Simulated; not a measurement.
# SrO, thickness series

The parent structure is SrO in the rock salt structure (space group Fm-3m, No. 225).

```
SrO
1.0
    0.00000     2.59756     2.59756
    2.59756     0.00000     2.59756
    2.59756     2.59756     0.00000
O Sr
1 1
Direct
  0.00000   0.00000   0.00000
  0.50000   0.50000   0.50000
```

Cartesian axes are those of the cell as printed.

Free-standing slabs (2 atom(s) a layer) normal to the z axis with 15 Å of vacuum; in-plane cell held at bulk.

Levels (PAW, earlier PAW set): PBE (420 eV, no spin-orbit coupling); r2SCAN (500 eV, no spin-orbit coupling).

The base cell above is that of PBE; each level relaxes its own structures.

| case | shift of the gap caused by the change, PBE | shift of the gap caused by the change, r2SCAN |
|---|---|---|
| 1 layer | -1.59 eV | -1.57 eV |
| 2 layers | -1.19 eV | -1.19 eV |
| 3 layers | -0.96 eV | -0.93 eV |
| 4 layers | -0.91 eV | -0.90 eV |
| 5 layers | -0.86 eV | -0.85 eV |
| 6 layers | -0.84 eV | -0.84 eV |
| 7 layers | -0.83 eV | -0.83 eV |

The two levels differ by at most about 0.03 eV. They put the cases in the same order.

No phonon test of stability was made.
